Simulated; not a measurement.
The reference is SnO₂ in the rutile structure (space group P4_2/mnm, No. 136; a = 4.8276 Å, c = 3.2381 Å). Axes: x, y, z lie along a, b, c of the conventional cell.

Calculations: Kohn–Sham DFT with the PBE functional, run with PAW and 420 eV plane waves, no spin-orbit coupling.

Strains are applied to the cell and any free atomic positions relax.

One change was made to it. Results:

The energy goes up by 1.2 meV/atom; the valence-band top at Γ (three highest levels, from the VBM) becomes 0.00, -0.71, -0.76 eV (base: 0.00, -0.74, -0.74 eV); the band gap increases by 0.11 eV, from 0.68 eV to 0.79 eV; the shortest interatomic distance drops by 1.0 pm (208.9 pm → 207.9 pm).

**Question.** What was done to the base?
A) uniaxial strain ε_xx = −1.20 %
B) uniaxial strain ε_xx = −0.60 %
C) uniaxial strain ε_xx = −1.80 %

**Answer.** A, uniaxial strain ε_xx = −1.20 %. For comparison, the band gap in the other runs: uniaxial strain ε_xx = −1.80 % gives 0.85 eV; uniaxial strain ε_xx = −0.60 % gives 0.73 eV.

Semilocal Kohn–Sham gaps tend to fall short of experiment. No phonon test of stability was made.
